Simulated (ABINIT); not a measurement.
Variants of one calculation on GeO2 (P3_221, 9 atoms in the cell)

```yaml
crystal:
  lattice:
    - [4.97183, 0.00000, 0.00000]
    - [-2.48592, 4.30573, 0.00000]
    - [0.00000, 0.00000, 5.66578]
  atoms:
    - { symbol: Ge, position: [0.55154, 0.55154, 0.50000] }
    - { symbol: Ge, position: [0.44846, 0.00000, 0.16667] }
    - { symbol: Ge, position: [0.00000, 0.44846, 0.83333] }
    - { symbol: O, position: [0.30593, 0.39511, 0.74468] }
    - { symbol: O, position: [0.60489, 0.91082, 0.41135] }
    - { symbol: O, position: [0.08918, 0.69407, 0.07801] }
    - { symbol: O, position: [0.39511, 0.30593, 0.25532] }
    - { symbol: O, position: [0.91082, 0.60489, 0.58865] }
    - { symbol: O, position: [0.69407, 0.08918, 0.92199] }
```

Base run A: PBE, norm-conserving pseudopotentials (PseudoDojo nc-sr-05 PBE standard) run with ABINIT 10.0.3, self-consistent single point.

Its settings: pseudos = [Ge.upf, O.upf]; ecut = 84 Ry; occopt = 3; tsmear = 0.00073499 Ha; ngkpt = 3 3 3; nshiftk = 1; shiftk = 0 0 0; potentials = PseudoDojo nc-sr-05 PBE standard; nband = 49; kptopt = 1; nstep = 80; toldfe = 1e-09 Ha.

The starting cell comes from a database of computed structures (which also holds hypothetical and non-ambient phases and stackings), without a prior relaxation at this level. Its lattice was rescaled by a random factor within 2.5 % of one. In the base run, with a pressure of about 6 GPa the cell is away from its equilibrium volume at this level.

ΔF is the free energy per atom less that of run A. A dash stands where there is no value to compare (another energy zero or no entropy term, no result, no spin, no clean gap, or a mesh too coarse for one). Absolute energies have different zeros for different potentials, functionals, Hubbard and dispersion terms and are not compared across them.

Run A gave: pressure (GPa) 6.21; largest force (eV/Å) 0.397; gap on the mesh (eV) 3.562.

Runs:
- B: nband: 49 → 71
- C: ixc: default → 23 [Wu-Cohen GGA]
- D: ecutsm: default → 1 Ha
- E: toldfe: 1e-09 Ha → default; tolvrs: default → 1e-14
- F: diemix: default → 0.8

### Question
What does run C change against A?

### Answer
The pressure goes from 6.21 to 2.48 GPa, the largest force goes from 0.397 to 0.230 eV/Å and the gap on the mesh goes from 3.562 to 3.460 eV.

```csv
run,ΔF (meV/atom),pressure (GPa),largest force (eV/Å),gap on the mesh (eV)
A,0.00,6.21,0.397,3.562
B,0.00,6.21,0.397,3.562
C,–,2.48,0.230,3.460
D,0.07,6.25,0.397,3.562
E,0.00,6.21,0.397,3.562
F,0.00,6.21,0.397,3.562
```
